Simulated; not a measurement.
**A computed series for MoSi2: response to strain**

Start from MoSi$_{2}$ (space group I4/mmm, No. 139; a = 3.2168 Å, c = 7.8746 Å; relaxed with 0.1 eV smearing). Axes: x, y, z lie along a, b, c of the conventional cell.

Strains are applied to the cell and any free atomic positions relax.

Method: Kohn–Sham DFT with the PBE functional, run with PAW and 420 eV plane waves, without spin-orbit coupling.

Notes on the quantities. energy relative to the base: free energy F; pressure: mean of the normal stresses, compression positive.

| variant | energy relative to the base | volume per atom | pressure |
|---|---|---|---|
| base | 0 meV/atom | 13.58 Å³ | 0.0 GPa |
| uniaxial strain ε_xx = −3.00 % | +16 meV/atom | 13.17 Å³ | 6.5 GPa |
| uniaxial strain ε_xx = −2.00 % | +6.9 meV/atom | 13.31 Å³ | 4.2 GPa |
| uniaxial strain ε_xx = −1.50 % | +3.8 meV/atom | 13.38 Å³ | 3.1 GPa |
| uniaxial strain ε_xx = −0.50 % | +0.4 meV/atom | 13.51 Å³ | 1.0 GPa |
| uniaxial strain ε_xx = +0.50 % | +0.4 meV/atom | 13.65 Å³ | -1.0 GPa |
| uniaxial strain ε_xx = +1.50 % | +3.6 meV/atom | 13.78 Å³ | -2.8 GPa |
| uniaxial strain ε_xx = +2.00 % | +6.4 meV/atom | 13.85 Å³ | -3.7 GPa |
| uniaxial strain ε_xx = +2.50 % | +9.9 meV/atom | 13.92 Å³ | -4.5 GPa |
| uniaxial strain ε_xx = +3.00 % | +14 meV/atom | 13.99 Å³ | -5.4 GPa |

Stability against distortions was not tested. The final runs are not spin-polarised.
